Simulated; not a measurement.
# How far a parabola holds: energy against volume of cubic perovskite RbCaF3 (cubic form, which distorts at low temperature)

System: cubic perovskite RbCaF3 (cubic form, which distorts at low temperature). Method: LDA (PAW). Numerical settings: plane-wave cutoff 520 eV, 8×8×8 k mesh, Fermi–Dirac smearing 0.01 eV, scalar-relativistic PAW data made under PBE. The cell has no free parameter but its volume, all volumes share cutoff and mesh, and the runs aren't spin-polarised. Energies are free energies at the run's smearing, counted from the lowest row; static lattice.

```
V (Å³/atom)  E (meV/atom)
-----------  ------------
15.783               5.77
16.112               1.42
16.440               0.00
16.769               1.20
17.098               4.74
17.427                  ?
```

**Question.** Fit E against V with a parabola, and predict the withheld value at V = 17.427.

**Answer.** With u = V - 16.4, the rows have u = -0.6170, -0.2880, 0.0400, 0.3690, 0.6980. Least squares gives E = 0.047 - 1.6785·u + 12.1585·u². Residuals (row less fit): 0.059, -0.119, 0.001, 0.117, -0.059; standard error 0.132 (degrees of freedom: 2). The fitted curve has its minimum at V = 16.5, where E = -0.01. Its curvature is d²E/dV² = 2 × 12.1585 meV/Å⁶, so B = V0·d²E/dV² × 0.1602 = 64.2 GPa. At the withheld row, u = 1.0270, so E = 0.047 - 1.6785 × 1.0270 + 12.1585 × 1.0270² = 11.147 meV/atom. The calculation gives 10.37 meV/atom, 0.777 meV/atom below the prediction (7.5 % of the range of E once this row is included). The row lies outside the fitted rows, so this is an extrapolation. From the scatter of the fitted rows alone, a prediction at this place has a standard error of 0.312 meV/atom, so the miss is 2.5 times that.

The residuals are curvature that a parabola lacks, not noise. A solid that stiffens under compression and softens on expansion lies above the parabola at the compressed end and under it at the expanded end, as this row does. A third-order Birch-Murnaghan fit to the whole scan has B0 = 63.6 GPa. Only scans are tabulated whose curvature falls smoothly with volume, and where the parabola meets the shown rows within 5 % of their range and misses the end by 0.1 meV or more.

Note: the relaxation could not lower the start's symmetry, so the cell can be a saddle point above a distorted one; the volume lies 6 % below that of the published cell.
